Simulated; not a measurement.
Consider Ta in the bcc (W type) structure (space group Im-3m, No. 229; a = 3.282 Å; relaxed with 0.1 eV smearing). Axes: x, y, z lie along the cube axes.

Level of theory: DFT with PBEsol, PAW potentials and a 420 eV plane-wave cutoff, no spin-orbit coupling.

For the base:

* **Shortest interatomic distance**: 2.843 Å

Perturbation: uniaxial strain ε_zz = −3.00 %, all other strain components held at zero; the atoms relax in the strained cell.

What happens to the energy relative to the base?

The energy goes up by 15 meV/atom.

Predict the new shortest interatomic distance.

The shortest interatomic distance falls by 0.0281 Å (2.843 Å → 2.814 Å).

What does the calculation give for the stress after the change?

The stress (xx, yy, zz, yz, xz, xy; compression positive) comes out as (5.5, 5.5, 9.3, 0.0, 0.0, 0.0) GPa.

No phonon test of stability was made. The final runs are not spin-polarised.
